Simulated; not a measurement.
Response to strain in BaZrO3

The reference is BaZrO3 in the cubic perovskite structure (space group Pm-3m, No. 221; a = 4.181 Å). Axes: x, y, z lie along the cube axes.

Strains are applied to the cell and any free atomic positions relax.

Method: PBEsol (PAW; 420 eV plane waves; spin-orbit coupling left out).

Notes on the quantities. energy relative to the base: free energy F; band gap: an upper bound: an edge found on the path is not a true extremum; the base alone; pressure: mean of the normal stresses, compression positive.

```json
[
 {"change": "base", "energy relative to the base": "0 meV/atom", "band gap": "3.17 eV", "pressure": "-0.01 GPa"},
 {"change": "tensor shear ε_xy = +0.33 %", "energy relative to the base": "+0.1 meV/atom", "band gap": "3.15 eV", "pressure": "0.00 GPa"},
 {"change": "tensor shear ε_xy = +1.00 %", "energy relative to the base": "+1.5 meV/atom", "band gap": "3.09 eV", "pressure": "0.01 GPa"},
 {"change": "tensor shear ε_xy = +1.33 %", "energy relative to the base": "+2.7 meV/atom", "band gap": "3.06 eV", "pressure": "0.03 GPa"},
 {"change": "tensor shear ε_xy = +0.67 %", "energy relative to the base": "…", "band gap": "3.12 eV", "pressure": "0.00 GPa"},
 {"change": "tensor shear ε_xy = +2.00 %", "energy relative to the base": "+6.2 meV/atom", "band gap": "3.00 eV", "pressure": "0.07 GPa"},
 {"change": "tensor shear ε_xy = +1.67 %", "energy relative to the base": "+4.3 meV/atom", "band gap": "3.03 eV", "pressure": "0.05 GPa"}
]
```

### Question
Complete the table.

### Answer

- tensor shear ε_xy = +0.67 %, energy relative to the base: +0.7 meV/atom

No phonon test of stability was made.
